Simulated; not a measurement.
Given:

```
CsBr
1.0
    0.00000     3.59764     3.59764
    3.59764     0.00000     3.59764
    3.59764     3.59764     0.00000
Cs Br
1 1
Direct
  0.00000   0.00000   0.00000
  0.50000   0.50000   0.50000
```

The numbers are results of PBEsol, rigid bands (plane waves, PAW, scalar-relativistic), not measurements. Cell: cell and atoms relaxed with PBEsol.

Problem. What conductivity effective mass do dilute electrons have at 300 K?

Solution. 0.38 mₑ.

Problem. And the band gap?

Solution. 4.33 eV at this level; semilocal functionals usually fall short of the measured gap.

Rigid bands, one relaxation time for all states, no polarons. Spin-orbit coupling is left out; where it splits the top of the valence band it changes the hole mass and lowers the gap by about a third of the splitting.

CsBr (Fm-3m) is not the form stable at room temperature and pressure; it is a metastable, high-pressure, high- or low-temperature or hypothetical form.
